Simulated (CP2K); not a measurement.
Checking a run of CP2K on Ba₄Bi₃ (I-43d, 14 atoms in the cell). The aim is a self-consistent single point with DFT PBEsol, GPW, DZVP-MOLOPT-SR-GTH basis, GTH-PBE potentials (GTH_POTENTIALS).

Cell that was meant: a = 9.1941 Å, b = 9.1941 Å, c = 9.1941 Å, α = 109.47°, β = 109.47°, γ = 109.47°.

Part of the input:

```
        NBUFFER 12
        BETA 1.5
      &END MIXING
    &END SCF
    &KPOINTS
      SCHEME MONKHORST-PACK 3 3 3
    &END KPOINTS
```

Output (repeated stretches shortened):

```
 GLOBAL| Method name                                                        CP2K
   [... lines left out ...]
                        No outer SCF

 Extrapolation method: initial_guess

 Number of electrons:                                                        110
 Number of occupied orbitals:                                                 55
 Number of molecular orbitals:                                                73

 Number of orbital functions:                                                190
 Number of independent orbital functions:                                    190
 SCF WAVEFUNCTION OPTIMIZATION

  Step     Update method      Time    Convergence         Total energy    Change
     1 NoMix/Diag. 0.20E+00      -     1.79619744      -238.7186497301 -2.39E+02
     2 Broy./Diag. 0.20E+00      -     0.00647700      -237.4332025703  1.29E+00
     3 Broy./Diag. 0.20E+00      -     0.05972451      -236.5911344497  8.42E-01
     4 Broy./Diag. 0.20E+00      -     0.00349479      -236.6214629968 -3.03E-02
     5 Broy./Diag. 0.20E+00      -     0.00681226      -236.9472557793 -3.26E-01
     6 Broy./Diag. 0.20E+00      -     0.00023188      -237.0147783901 -6.75E-02
   [... 10 lines left out ...]
    17 Broy./Diag. 0.20E+00      -     0.00000204      -237.0288582857 -1.80E-05
    18 Broy./Diag. 0.20E+00      -     0.00000041      -237.0288784173 -2.01E-05
    19 Broy./Diag. 0.20E+00      -     0.00000055      -237.0289033688 -2.50E-05
    20 Broy./Diag. 0.20E+00      -     0.00000007      -237.0289063016 -2.93E-06
  *** SCF run converged in    20 steps ***

  Overlap energy of the core charge distribution:               0.00000000000002
  Self energy of the core charge distribution:               -487.85906749997298
  Core Hamiltonian energy:                                     95.47845616161213
  Hartree energy:                                             193.00938514390054
  Exchange-correlation energy:                                -37.65768010718875

  Total energy:                                              -237.02890630164904

 ENERGY| Total FORCE_EVAL ( QS ) energy [hartree]           -237.028905316640447

 FORCES| Atomic forces [hartree/bohr]
 FORCES|   Atom     x               y               z               |f|
   [... lines left out ...]
 STRESS|                        x                   y                   z
 STRESS|      x        5.53378925151E+03  -1.17318344017E+00  -2.03413385820E+00
 STRESS|      y       -1.17318344017E+00   5.53296048738E+03  -2.87244990438E+00
 STRESS|      z       -2.03413385820E+00  -2.87244990438E+00   5.52965104734E+03
 STRESS| 1/3 Trace                                             5.53213359541E+03
```

Task: Is this run sound? If not, what is wrong?

Result: The results are close to the sound ones and would serve for rough work. The doubtful point is no smearing in a metal on a k-point mesh. A sharp Fermi level over a finite mesh can make levels switch between full and empty from one iteration to the next, though here it did not hinder convergence. The run converged in 20 iterations without an error; against the sound input the free energy rises by 1.6 meV/atom, the pressure hardly changes (0.50 to 0.55 GPa) and the largest force goes from 0.022 to 0.018 eV/Å.

The sound input it was made from differs as follows (other fixes are possible):
```diff
+      &SMEAR ON
+        METHOD MARZARI_VANDERBILT
+        SIGMA [eV] 0.136
+      &END SMEAR
```

With that input, the run converged in 20 iterations: free energy E − TS -6449.9072 eV; Fermi level (on the code's own zero) 4.98 eV; pressure 0.50 GPa; largest force (vector length) 0.022 eV/Å (DFT PBEsol, GPW, DZVP-MOLOPT-SR-GTH basis, GTH-PBE potentials (GTH_POTENTIALS)).

On the sound input: the starting cell comes from a database of published, mostly measured structures (it also holds non-ambient and calculated ones), without a prior relaxation at this level. Its lattice was rescaled by a random factor within 2.5 % of one. Values carry the incompleteness of an atom-centred basis. The potentials were made for another functional than the one used.
